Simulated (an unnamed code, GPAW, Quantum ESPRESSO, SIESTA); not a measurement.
## One structure in several programs: the (001) slab of Na (cut from a parent of space group no. 229; 6 atoms in the cell)

Self-consistent single point, at a second geometry (lattice scaled in the plane by 0.98). First geometry:

```yaml
crystal:
  lattice:
    - [4.14872, 0.00000, 0.00000]
    - [0.00000, 4.14872, 0.00000]
    - [0.00000, 0.00000, 26.52010]
  atoms:
    - { symbol: Na, position: [0.00000, 0.00000, 0.38099] }
    - { symbol: Na, position: [0.50000, 0.50000, 0.30166] }
    - { symbol: Na, position: [0.00000, 0.00000, 0.53967] }
    - { symbol: Na, position: [0.50000, 0.50000, 0.46033] }
    - { symbol: Na, position: [0.00000, 0.00000, 0.69834] }
    - { symbol: Na, position: [0.50000, 0.50000, 0.61901] }
```

Shared settings, as the unnamed code writes them: kpoints.mp_grid.grid = 5 5 1; scf.occupations.method = gaussian; scf.occupations.width = 0.272 eV. Potentials and cutoffs stand in the table.

```tsv
code	model	ΔF from the first geometry (meV/atom)	largest force (eV/Å)	cutoff
SIESTA	GGA PBE, numerical atomic orbitals TZP, PseudoDojo PBE standard norm-conserving potentials (rewritten from UPF to PSML)	-3.1	0.124	grid 350 Ry
GPAW	PBE, GPAW PAW datasets PBE (gpaw-data 1.0.1)	-2.1	0.107	850 eV
Quantum ESPRESSO	PBE, SSSP 1.1.2 precision (PBE) pseudopotentials	-2.0	0.107	75 Ry
unnamed code	PBE, PAW files	-2.2	0.105	default
```

Size of the force on each atom (eV/Å): Sizes of forces hide their directions.

```
code                Na1    Na2    Na3    Na4    Na5    Na6
----------------  -----  -----  -----  -----  -----  -----
SIESTA            0.053  0.124  0.001  0.001  0.124  0.053
GPAW              0.002  0.107  0.037  0.037  0.107  0.002
Quantum ESPRESSO  0.002  0.107  0.037  0.037  0.107  0.002
unnamed           0.002  0.105  0.037  0.037  0.105  0.002
```

The spread over the programs that give each value: ΔF from the first geometry within 1.1 meV/atom; largest force within 0.019 eV/Å.

SIESTA uses small atom-centred bases, whose incompleteness enters pressures, forces and empty levels differently from a plane-wave cutoff.

The starting cell comes from a database of computed structures (which also holds hypothetical and non-ambient phases and stackings), without a prior relaxation at this level. The slab is cut from that crystal, and its faces are unrelaxed. Its lattice was rescaled in the plane by a random factor within 2.5 % of one. For this run, on top of that: lattice scaled in the plane by 0.98.

Left out of this page: CP2K (unsound by tests on forces, stress, charge or solver warnings).

Keys are those of the unnamed code.
